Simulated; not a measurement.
By PBEsol, the system below comes out a metal.

Here is the system:

```
CELL_PARAMETERS angstrom
      2.45730     0.00000     0.00000
      0.00000     2.45730     0.00000
      1.22865    -1.22865     1.73758
ATOMIC_POSITIONS crystal
  Ni 0.00000 0.00000 0.00000
```

Space group of this cell: Fm-3m, fcc (Cu type). The cell is taken as given; by PBEsol its mean pressure is -2.3 GPa.

Signs of the converged moments (0: under 0.4 μB), in the order of the atoms: +.

All values below come from PBEsol (plane waves, PAW).

The current runs along the normal of the first two printed vectors; no spin-orbit coupling. Scaled by the factor s: both lengths across the current (ions clamped).

```
s     mean pressure (GPa)  ballistic conductance per area (both spins) (× 10¹⁵ S/m²)
----  -------------------  ---------------------------------------------------------
0.98                  7.5                                                       1.99
1.00                 -2.3                                                       1.91
1.02                -10.2                                                          ?
```

Q: Take the slope of the ballistic conductance per area (both spins) against ln s from the two given rows, extrapolate to s = 1.02, and say what the run there gives.

A: Slope = (1.99 − 1.91) / ln 0.98 = -3.96 × 10¹⁵ S/m². The line gives 1.91 + (-3.96) × ln 1.02 = 1.83 × 10¹⁵ S/m². The run gives 1.86 × 10¹⁵ S/m², a smaller fall than the line predicts. That run counts channels on a 36×36 k-mesh across the current and the two given rows on 38×38, so these rows cannot tell whether the miss is real curvature or mesh noise.
